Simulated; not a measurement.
Fermi-surface figures of metals: Mo (Pm-3m) under several functionals (unnamed code without spin-orbit coupling). The PBE cell:

```cif
data_Mo
_chemical_formula_sum 'Mo1'
_space_group_name_H-M_alt 'P 1'
_space_group_IT_number 1
_cell_length_a 2.60325
_cell_length_b 2.60325
_cell_length_c 2.60325
_cell_angle_alpha 90.000
_cell_angle_beta 90.000
_cell_angle_gamma 90.000
loop_
_space_group_symop_operation_xyz
  'x, y, z'
loop_
_atom_site_label
_atom_site_type_symbol
_atom_site_fract_x
_atom_site_fract_y
_atom_site_fract_z
_atom_site_occupancy
Mo1 Mo 0.00000 0.00000 0.00000 1
```

| Functional | cell relaxed with | volume (Å³/atom) | density of states at the Fermi level per atom | Drude plasma energy | root-mean-square Fermi velocity | resistivity times mean free path |
|---|---|---|---|---|---|---|
| PBE | PBE | 17.64 | 1.24 states/eV | 10.7 eV | 7.9 ×10⁵ m/s | 3.6 ×10⁻¹⁶ Ω·m² |
| PBEsol | PBEsol | 17.05 | 1.21 states/eV | 11.1 eV | 8.1 ×10⁵ m/s | 3.5 ×10⁻¹⁶ Ω·m² |
| r2SCAN | PBEsol | 17.05 | ___ | ___ | ___ | ___ |

**Question.** Given the cheaper levels, estimate the r2SCAN row.

**Answer.** 
- r2SCAN, density of states at the Fermi level per atom: 1.07 states/eV
- r2SCAN, Drude plasma energy: 11.3 eV
- r2SCAN, root-mean-square Fermi velocity: 8.8 ×10⁵ m/s
- r2SCAN, resistivity times mean free path: 3.6 ×10⁻¹⁶ Ω·m²

For the density of states at the Fermi level per atom, PBE gives 1.24 states/eV and r2SCAN 1.07 states/eV: PBE lies 16 % above.

The PBE and r2SCAN rows stand on cells whose volumes differ by 3.5 %, so the difference holds the effect of the cell as well as that of the functional.

Metals at this level; values at 300 K, both spins, means over directions. As a rough test of the mesh, the Fermi surface's area from every second k point differs by up to 3 %. The product of resistivity and mean free path takes one path for all states. Spin-orbit coupling is left out.

Mo (Pm-3m) is not the form stable at room temperature and pressure; it is a metastable, high-pressure, high- or low-temperature or hypothetical form.
